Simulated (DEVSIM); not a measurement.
Device: TiN/SiON/SiO2/n-Si capacitor, at 400 K.

```tsv
layer (left to right)	material	thickness (nm)	Nd (cm⁻³)
1	SiON	23.0	-
2	SiO2	1.50	-
3	Si	630	8.4e17
```

Metal gate on the left, work function 4.7 eV. Fixed charge at the semiconductor interface 3.8e10 cm⁻² (in units of +e); no interface traps.

The device is made up for the run: typed textbook-type constants, with dimensions and the other settings drawn at random. Values at 300 K; Nc and Nv go as T^1.5, mobilities as T to minus their exponent, the gap by Varshni's rule with the affinity fixed.

| parameter | SiON | SiO2 | Si |
|---|---|---|---|
| gap (eV) | 7 | 9 | 1.124 |
| affinity (eV) | 1.4 | 0.9 | 4.05 |
| permittivity | 5.5 | 3.9 | 11.7 |
| Nc (cm⁻³) | - | - | 2.86e19 |
| Nv (cm⁻³) | - | - | 3.1e19 |
| Varshni α (eV/K) | - | - | 0.000473 |
| Varshni β (K) | - | - | 636 |

DEVSIM, 1D Poisson equation in equilibrium, Boltzmann statistics, complete ionisation; no quantum confinement or tunnelling. Metal contacts follow the ideal Schottky-Mott rule: no Fermi-level pinning, no interface dipoles.

The interface trap density was swept, all else fixed.

```json
[
 {"interface trap density (cm^-2 eV^-1)": "0", "flat-band voltage (V)": "0.48", "minimum of the low-frequency capacitance (μF/cm²)": "0.123"},
 {"interface trap density (cm^-2 eV^-1)": "1e10", "flat-band voltage (V)": "0.48", "minimum of the low-frequency capacitance (μF/cm²)": "0.123"},
 {"interface trap density (cm^-2 eV^-1)": "1e11", "flat-band voltage (V)": "0.50", "minimum of the low-frequency capacitance (μF/cm²)": "0.125"},
 {"interface trap density (cm^-2 eV^-1)": "3e11", "flat-band voltage (V)": "0.53", "minimum of the low-frequency capacitance (μF/cm²)": "0.129"},
 {"interface trap density (cm^-2 eV^-1)": "1e12", "flat-band voltage (V)": "0.64", "minimum of the low-frequency capacitance (μF/cm²)": "0.139"},
 {"interface trap density (cm^-2 eV^-1)": "2e12", "flat-band voltage (V)": "0.80", "minimum of the low-frequency capacitance (μF/cm²)": "0.150"}
]
```

From the first row to the last the flat-band voltage goes from 0.48 to 0.80. From the first row to the last the minimum of the low-frequency capacitance goes from 0.123 to 0.150.
